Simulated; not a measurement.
## A computed series for Ag: response to strain

Base system: Ag in the fcc (Cu type) structure (space group Fm-3m, No. 225; a = 4.149 Å; relaxed with 0.1 eV smearing). Axes: x, y, z lie along the cube axes.

Strains are applied to the cell and any free atomic positions relax; under biaxial strain the out-of-plane vector relaxes too; under stress the whole cell relaxes.

Calculations: unnamed code, PBE, PAW, cutoff 420 eV, no spin-orbit coupling, earlier PAW set.

Notes on the quantities. energy relative to the base: free energy F; pressure: mean of the normal stresses, compression positive.

```json
[
 {"case": "base", "energy relative to the base": "0 meV/atom", "space group": "Fm-3m (No. 225)", "pressure": "0.0 GPa", "shortest interatomic distance": "5.544 bohr"},
 {"case": "biaxial strain −1.12 %, plane normal [001], relaxed out of plane", "energy relative to the base": "+1.1 meV/atom", "space group": "I4/mmm (No. 139)", "pressure": "0.6 GPa", "shortest interatomic distance": "5.482 bohr"},
 {"case": "biaxial strain +1.43 %, plane normal [001], relaxed out of plane", "energy relative to the base": "+1.5 meV/atom", "space group": "I4/mmm (No. 139)", "pressure": "-0.6 GPa", "shortest interatomic distance": "5.525 bohr"},
 {"case": "biaxial strain +4.88 %, plane normal [001], relaxed out of plane", "energy relative to the base": "+13 meV/atom", "space group": "I4/mmm (No. 139)", "pressure": "-1.2 GPa", "shortest interatomic distance": "5.481 bohr"},
 {"case": "isotropic strain −0.55 %", "energy relative to the base": "+1.4 meV/atom", "space group": "Fm-3m (No. 225)", "pressure": "1.6 GPa", "shortest interatomic distance": "5.513 bohr"},
 {"case": "uniaxial strain ε_xx = −1.43 %", "energy relative to the base": "+1.3 meV/atom", "space group": "I4/mmm (No. 139)", "pressure": "1.4 GPa", "shortest interatomic distance": "5.504 bohr"},
 {"case": "uniaxial strain ε_xx = +3.05 %", "energy relative to the base": "+5.3 meV/atom", "space group": "I4/mmm (No. 139)", "pressure": "-2.5 GPa", "shortest interatomic distance": "5.544 bohr"},
 {"case": "uniaxial strain ε_yy = −0.41 %", "energy relative to the base": "+0.1 meV/atom", "space group": "I4/mmm (No. 139)", "pressure": "0.4 GPa", "shortest interatomic distance": "5.533 bohr"},
 {"case": "uniaxial stress, 3 GPa tension along x", "energy relative to the base": "+9.2 meV/atom", "space group": "I4/mmm (No. 139)", "pressure": "–", "shortest interatomic distance": "5.421 bohr"},
 {"case": "uniaxial stress, 2 GPa tension along x", "energy relative to the base": "+4.4 meV/atom", "space group": "I4/mmm (No. 139)", "pressure": "–", "shortest interatomic distance": "5.453 bohr"}
]
```

Beyond what the load breaks, stability against distortions was not tested.
